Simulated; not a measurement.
Starting structure for S on the 1x1 (101) surface of tetragonal HfO2 (a metastable polymorph) (cut with top plane O), one in a 2x1 cell, started at the site 'top O'.

Host crystal: tetragonal HfO2, with a band gap (PBE, scalar-relativistic without spin-orbit coupling).

```yaml
crystal:
  lattice:
    - [7.20873, 0.00000, 0.00000]
    - [0.00000, 6.37980, 0.00000]
    - [0.00000, 0.00000, 27.00000]
  atoms:
    - { symbol: O, position: [0.25000, 0.49823, 0.35994] }
    - { symbol: O, position: [0.75000, 0.49823, 0.35994] }
    - { symbol: O, position: [0.00000, 0.06249, 0.36635] }
    - { symbol: O, position: [0.50000, 0.06249, 0.36635] }
    - { symbol: Hf, position: [0.00000, 0.67743, 0.39515] }
    - { symbol: Hf, position: [0.50000, 0.67743, 0.39515] }
    - { symbol: Hf, position: [0.25000, 0.20103, 0.38953] }
    - { symbol: Hf, position: [0.75000, 0.20103, 0.38953] }
    - { symbol: O, position: [0.25000, 0.82681, 0.41413] }
    - { symbol: O, position: [0.75000, 0.82681, 0.41413] }
    - { symbol: O, position: [0.00000, 0.39012, 0.42622] }
    - { symbol: O, position: [0.50000, 0.39012, 0.42622] }
    - { symbol: O, position: [0.25000, 0.16626, 0.46739] }
    - { symbol: O, position: [0.75000, 0.16626, 0.46739] }
    - { symbol: O, position: [0.00000, 0.72762, 0.47620] }
    - { symbol: O, position: [0.50000, 0.72762, 0.47620] }
    - { symbol: Hf, position: [0.00000, 0.35300, 0.50309] }
    - { symbol: Hf, position: [0.50000, 0.35300, 0.50309] }
    - { symbol: Hf, position: [0.25000, 0.87026, 0.49690] }
    - { symbol: Hf, position: [0.75000, 0.87026, 0.49690] }
    - { symbol: O, position: [0.25000, 0.49563, 0.52380] }
    - { symbol: O, position: [0.75000, 0.49563, 0.52380] }
    - { symbol: O, position: [0.00000, 0.05699, 0.53261] }
    - { symbol: O, position: [0.50000, 0.05699, 0.53261] }
    - { symbol: O, position: [0.25000, 0.83313, 0.57378] }
    - { symbol: O, position: [0.75000, 0.83313, 0.57378] }
    - { symbol: O, position: [0.00000, 0.39644, 0.58587] }
    - { symbol: O, position: [0.50000, 0.39644, 0.58587] }
    - { symbol: Hf, position: [0.00000, 0.02223, 0.61047] }
    - { symbol: Hf, position: [0.50000, 0.02223, 0.61047] }
    - { symbol: Hf, position: [0.25000, 0.54583, 0.60485] }
    - { symbol: Hf, position: [0.75000, 0.54583, 0.60485] }
    - { symbol: O, position: [0.25000, 0.16076, 0.63365] }
    - { symbol: O, position: [0.75000, 0.16076, 0.63365] }
    - { symbol: O, position: [0.00000, 0.72503, 0.64006] }
    - { symbol: O, position: [0.50000, 0.72503, 0.64006] }
    - { symbol: S, position: [0.50000, 0.72503, 0.70525] }
```

Computed with PBE (plane waves to 420 eV, PAW).

Slab: 37 atoms, 7.6 Å thick at the start under the adsorbate (thin: gaps and levels are the slab's own); k 3x3x1, smearing 0.01 eV, dipole-corrected; 16 atoms held, the rest relaxed; held to the start's symmetry, so lower structures may exist; spin-polarised, no spin-orbit, no U, no dispersion correction. Held atoms (counted from 1): 1, 2, 3, 4, 5, 6, 7, 8, 9, 10, 11, 12, 13, 14, 15, 16.

Task: Which atoms move most when this structure relaxes, how far, and what energy is gained?

Result: the energy falls by 1.82 eV; the adsorbate paired with a surface O atom. The run ends with a moment of 0.0 μB a cell. At the end it is bonded to 2 Hf + O. In PBE it is, or lies within 0.03 eV of, the lowest of the starts that converged. Moves over a fifth of the largest (Å, atoms counted from 1):

```tsv
atom	Δx	Δy	Δz
O36	0.00	1.06	0.84
S37	0.00	-0.61	-0.80
O25	0.25	0.00	0.12
O26	-0.25	0.00	0.12
```

Path of the relaxation:

```
step  E − E_final (eV)  largest force component (eV/Å)
----  ----------------  ------------------------------
1                1.825                           1.966
4                1.099                           1.369
7                0.541                           0.690
11               0.474                           0.068
15               0.440                           0.420
18               0.192                           0.507
22               0.001                           0.088
25               0.000                           0.017
```
